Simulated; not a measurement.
Total g(r) from a molecular-dynamics run [in the run: Γ point only, which a denser mesh shifts by 0.2 GPa in pressure and 0.02 eV/Å in forces]. Level of theory: r2SCAN (plane waves, PAW).

```
r (Å)  g(r)
-----  ----
1.02   0.00
1.14   0.00
1.26   0.00
1.38   0.00
1.50   0.00
1.62   0.00
1.74   0.67
1.86   3.95
1.98   2.51
2.10   0.47
2.22   0.05
2.34   0.00
2.46   0.00
2.58   0.00
2.70   0.01
2.82   0.17
2.94   1.26
3.06   3.25
3.18   2.92
3.30   1.08
3.42   0.65
3.54   1.64
3.66   2.33
3.78   1.40
3.90   0.37
4.02   0.06
4.14   0.15
4.26   0.46
4.38   0.71
```

### Question
Which system gave this curve?
A) Al (fcc), crystal, 289 K
B) MgO (rock salt), crystal, 2816 K
C) AlN (zinc blende; a metastable form), crystal, 1209 K
D) GaP (zinc blende), crystal, 296 K

### Answer
C, AlN (zinc blende; a metastable form), crystal, 1209 K
